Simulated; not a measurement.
Take LiNbO3 (space group R-3c, No. 167; a = 5.223 Å, c = 13.795 Å (hexagonal axes)) as the base. Axes: x lies along a and z along c of the hexagonal cell.

Method: PBE, scalar-relativistic without spin-orbit coupling.

Now apply this change: the cell is scaled by 0.9936 in all directions, atoms relaxed at fixed cell.

**Question.** Predict the stress tensor and what it implies for the stiffness.

**Answer.** Stress of the strained cell less that of the base (GPa, compression positive):
```
   2.90    0.00    0.00
   0.00    2.90    0.00
   0.00    0.00    2.99
```

Then B = −ΔP/(ΔV/V₀) with ΔV/V₀ = -0.0191 gives secant stiffness values (nonlinear terms included at this strain): B (at held cell shape, above the free-shape value) ≈ 153 GPa.

Whether these cells are dynamically stable was not tested.
